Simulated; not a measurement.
Starting geometry of a relaxation of a model of amorphous Si₃₀N₄₀Mo, as a machine-learned potential (CHGNet) left it. It is a model cell: composition and starting density were chosen by hand, and all elements were melted together. Formal charges leave 6 electrons over.

```
CELL_PARAMETERS angstrom
      9.30514     0.00000     0.00000
      0.00000     9.30514     0.00000
      0.00000     0.00000     9.30514
ATOMIC_POSITIONS crystal
  Si 0.68581 0.70410 0.61108
  Si 0.16467 0.53032 0.96493
  Si 0.10180 0.85322 0.31460
  Si 0.67027 0.49491 0.10420
  Si 0.67721 0.92101 0.36902
  Si 0.33905 0.26433 0.39911
  Si 0.57911 0.38128 0.63635
  Si 0.29265 0.04917 0.19046
  Si 0.11236 0.08753 0.54255
  Si 0.42247 0.80386 0.37778
  Si 0.40605 0.01834 0.94066
  Si 0.53461 0.48877 0.39434
  Si 0.75225 0.86650 0.81156
  Si 0.24539 0.55770 0.27478
  Si 0.87656 0.59585 0.93427
  Si 0.94021 0.85129 0.58539
  Si 0.11356 0.17320 0.92508
  Si 0.22666 0.66403 0.65513
  Si 0.39402 0.66246 0.98075
  Si 0.58427 0.19832 0.19089
  Si 0.84805 0.01106 0.10499
  Si 0.59849 0.79921 0.07587
  Si 0.58413 0.27395 0.88729
  Si 0.46030 0.90971 0.63535
  Si 0.93725 0.55929 0.68269
  Si 0.30132 0.17295 0.69566
  Si 0.28828 0.40370 0.76920
  Si 0.07878 0.39361 0.48873
  Si 0.85150 0.29447 0.89199
  Si 0.97239 0.69849 0.15289
  N  0.47325 0.38477 0.79166
  N  0.96532 0.88633 0.18608
  N  0.41359 0.04175 0.75909
  N  0.52206 0.94861 0.46650
  N  0.91391 0.45475 0.54023
  N  0.28007 0.89033 0.27631
  N  0.20377 0.38755 0.34399
  N  0.18689 0.34881 0.92327
  N  0.72794 0.07687 0.24399
  N  0.28930 0.60368 0.83113
  N  0.60733 0.39493 0.24513
  N  0.04594 0.71055 0.65683
  N  0.93638 0.15164 0.99464
  N  0.93667 0.44989 0.83976
  N  0.71055 0.35650 0.99149
  N  0.12081 0.12144 0.74058
  N  0.62574 0.54334 0.55349
  N  0.86731 0.97172 0.71239
  N  0.56985 0.62199 0.01680
  N  0.33488 0.78748 0.57288
  N  0.74053 0.89777 0.99428
  N  0.80026 0.67481 0.78025
  N  0.47994 0.33780 0.48800
  N  0.40233 0.61410 0.35669
  N  0.43180 0.84589 0.99746
  N  0.58655 0.80653 0.25637
  N  0.78750 0.80223 0.48392
  N  0.05925 0.93046 0.47289
  N  0.53064 0.14548 0.00711
  N  0.08872 0.66572 0.29634
  N  0.00789 0.21780 0.47772
  N  0.28241 0.13763 0.51634
  N  0.28716 0.56398 0.09683
  N  0.59487 0.82022 0.72270
  N  0.20457 0.47497 0.61687
  N  0.23749 0.06457 0.01655
  N  0.41038 0.17115 0.25516
  N  0.04069 0.66792 0.98235
  N  0.82426 0.59472 0.11698
  N  0.69817 0.26267 0.73010
  Mo 0.89030 0.19630 0.65251
```

The numbers are results of PBE, scalar-relativistic without spin-orbit coupling (plane waves to 420 eV, PAW), not measurements. Sampling: the zone centre alone; Fermi-Dirac width 0.02 eV; no spin polarisation. The cell may change its volume and shape.

Cut-offs for bonds: Si-Si 2.60 Å, Si-N 2.14 Å, Si-Mo 2.74 Å, N-N 1.70 Å, N-Mo 2.48 Å, Mo-Mo 3.04 Å. Two cations that share two anions don't count as bonded, nor two that share one unless they lie closer than Si-Si 2.38 Å, Si-Mo 2.66 Å, Mo-Mo 2.95 Å.

Question: What does the relaxation do?

Answer: The energy falls by 90 meV/atom in 45 steps, and the largest force component goes from 1.82 to 0.022 eV/Å. The run converged. The volume changes by +3.6 %, to 834.9 Å³ (the energy change holds a step of up to some meV/atom where a fresh plane-wave basis is taken at the new cell). Stress components of up to 0.0 GPa stay. Mean coordination at one set of cut-offs (metal atoms count anions alone where O, N, F or Cl are present): Si 4.07 to 4.03, N 3.08 to 3.00, Mo 4.00 to 4.00. A later run seeded with moments lost them.

Question: How do the atoms move (Å, apart from the cell's own change and a common shift)?

Answer: 
```
atom     dx     dy     dz
----  -----  -----  -----
Si9    0.02  -0.05  -1.22
Si25   0.79  -0.32  -0.16
Si28  -0.24  -0.17  -0.42
N46   -0.32   0.28   0.24
Si26  -0.43  -0.22  -0.05
N40    0.13   0.40   0.16
N65    0.00   0.20   0.34
Si8   -0.24   0.19   0.22
Mo71   0.17  -0.30   0.09
N33   -0.31  -0.13   0.03
Si27   0.03  -0.31   0.00
Si2    0.26   0.13   0.03
Si17  -0.05   0.16   0.20
N58   -0.13  -0.09  -0.21
N69    0.12  -0.15  -0.17
Si18   0.09   0.14   0.19
Si15   0.18  -0.01  -0.17
N62   -0.22  -0.08  -0.03
N61   -0.18  -0.11  -0.11
N55    0.07   0.11   0.17
Si19   0.11   0.16   0.09
N35    0.18   0.05  -0.06
Si3   -0.03  -0.14  -0.11
N52   -0.02   0.16   0.07
Si1    0.05  -0.05   0.16
N32   -0.02  -0.12  -0.12
N49    0.07   0.12   0.11
N66   -0.03   0.11   0.12
N38    0.05   0.13   0.09
Si11  -0.11   0.07   0.09
N63    0.14   0.03   0.07
Si29  -0.06   0.05  -0.14
Si6    0.10  -0.06   0.10
N43   -0.05   0.11   0.09
N60    0.04  -0.11  -0.09
Si30   0.03  -0.10  -0.11
N56    0.07  -0.07   0.10
N68    0.09  -0.09  -0.03
N44    0.01   0.00  -0.13
Si22   0.03   0.06   0.11
N37    0.07   0.01   0.11
N70    0.05  -0.07   0.08
N59   -0.10   0.03   0.03
Si13  -0.10   0.00   0.05
N39   -0.06  -0.08  -0.04
N48   -0.03  -0.04  -0.09
Si10  -0.06   0.02   0.08
Si14   0.09   0.03   0.03
N51   -0.04   0.09   0.00
N57   -0.02   0.02   0.10
Si4    0.08  -0.02  -0.04
N67   -0.03   0.04   0.07
Si16  -0.02  -0.07  -0.04
Si20  -0.08   0.00   0.00
N54   -0.02   0.01   0.07
Si5   -0.04  -0.06   0.01
N53    0.02  -0.02   0.07
N64   -0.02   0.07   0.01
N34   -0.03  -0.03  -0.05
Si24  -0.06   0.01   0.01
Si12   0.04   0.03  -0.02
N36   -0.04  -0.02   0.04
N42    0.05   0.00   0.02
N50    0.05   0.02  -0.01
N45   -0.03   0.00  -0.04
Si23  -0.01   0.03   0.04
N31   -0.01   0.03  -0.03
Si21  -0.04   0.01  -0.01
Si7   -0.01  -0.02   0.03
N47    0.03   0.01   0.00
N41   -0.01   0.00   0.00
```
